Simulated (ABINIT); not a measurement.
A self-consistent single point of CdS (Imm2, 2 atoms in the cell) with ABINIT.

Level of theory: PBE, PAW (JTH v2.0 PBE PAW) (plane waves; ABINIT 10.0.3).

The change in words: 1 x 1 x 1 supercell, one S atom moved by 0.02 angstrom along z. Reference geometry:
```xyz
2
Lattice="0.0000 2.8954 2.8954 2.8954 0.0000 2.8954 2.8954 2.8954 0.0000" Properties=species:S:1:pos:R:3 pbc="T T T"
Cd     0.0000     0.0000     0.0000
S      1.4477     1.4477     1.4477
```

Reference input (self-consistent single point, DFT, PBE, plane waves, PAW (JTH v2.0 PBE PAW)): pseudos = [Cd.GGA_PBE-JTH.xml, S.GGA_PBE-JTH.xml]; ecut = 42 Ry; pawecutdg = 84 Ry; pawxcdev = 0; occopt = 3; tsmear = 0.02 eV; ngkpt = 5 5 5; nshiftk = 1; shiftk = 0 0 0; potentials = JTH v2.0 PBE PAW; nband = 14; kptopt = 1. This run's input differs from it in these lines:

```diff
@@ -14,3 +14,3 @@
          0.0000000000    0.0000000000    0.0000000000
-         0.2500000000    0.2500000000    0.2500000000
+         0.2534540000    0.2534540000    0.2465460000
 ecut 42 Ry
```

Output, abridged:

```
--- !BeginCycle
solver: {iscf: 17, nstep: 100, nline: 4, wfoptalg: 10, }
tolerances: {tolvrs: 1.00E-12, }
...

     iter   Etot(hartree)      deltaE(h)  residm     nres2
 ETOT  1  -57.862565593316    -5.786E+01 1.101E-01 6.223E+00
 ETOT  2  -57.931078505489    -6.851E-02 1.563E-01 4.807E+02
 ETOT  3  -57.922836677056     8.242E-03 1.462E-01 8.630E-01
 ETOT  4  -57.921565273114     1.271E-03 8.969E-02 1.358E-01
 ETOT  5  -57.921584803036    -1.953E-05 9.971E-02 3.835E-02
   [... 13 lines left out ...]
 ETOT 19  -57.921585040926    -2.173E-11 1.605E-03 1.769E-11
 ETOT 20  -57.921585040933    -6.821E-12 7.598E-04 4.174E-12
 ETOT 21  -57.921585040936    -2.757E-12 1.163E-03 2.498E-12
 ETOT 22  -57.921585040937    -1.037E-12 1.704E-03 4.724E-13
 At SCF step   22       nres2   =  4.72E-13 < tolvrs=  1.00E-12 =>converged.

 Cartesian components of stress tensor (hartree/bohr^3)
  sigma(1 1)= -1.51154471E-04  sigma(3 2)=  0.00000000E+00
  sigma(2 2)= -1.51154471E-04  sigma(3 1)=  0.00000000E+00
  sigma(3 3)= -1.51107352E-04  sigma(2 1)=  1.76116689E-05

 ----iterations are completed or convergence reached----

 reduced coordinates (array xred) for    2 atoms
       0.000000000000      0.000000000000      0.000000000000
       0.253454000000      0.253454000000      0.246546000000
 cartesian forces (eV/Angstrom) at end:
    1     -0.00000000000000     0.00000000000000     0.11398960366097
    2      0.00000000000000    -0.00000000000000    -0.11398960366097
 frms,max,avg= 6.5811928E-02 1.1398960E-01   0.000E+00  0.000E+00 -3.824E-03 e/A
   [... lines left out ...]
 Fermi (or HOMO) energy (eV) =   4.48678   Average Vxc (eV)=  -9.02779
   [... lines left out ...]
'-kT*entropy'       : -9.69174394148177E-16
total_energy        : -5.79215847739263E+01
total_energy_eV     : -1.57612647706284E+03
...

-Cartesian components of stress tensor (GPa)         [Pressure=  4.4467E+00 GPa]
- sigma(1 1)= -4.44711733E+00  sigma(3 2)=  0.00000000E+00
- sigma(2 2)= -4.44711733E+00  sigma(3 1)=  0.00000000E+00
- sigma(3 3)= -4.44573102E+00  sigma(2 1)=  5.18153101E-01

 Calculation completed.
```

The run converged in 22 iterations. Against the reference run the free energy stays essentially unchanged (within 1 meV/atom), the pressure moves little (4.43 to 4.45 GPa), the largest force goes from 0.000 to 0.114 eV/Å and the gap on the mesh moves little (1.167 to 1.164 eV).

The starting cell has typed, rounded lattice constants, without a prior relaxation at this level. Its lattice was rescaled by up to half a per cent. For this run, on top of that: 1 x 1 x 1 supercell, one S atom moved by 0.02 angstrom along z. With a pressure of about 4 GPa the cell is away from its equilibrium volume at this level.

Cost on one core of a shared machine: roughly 50 s.
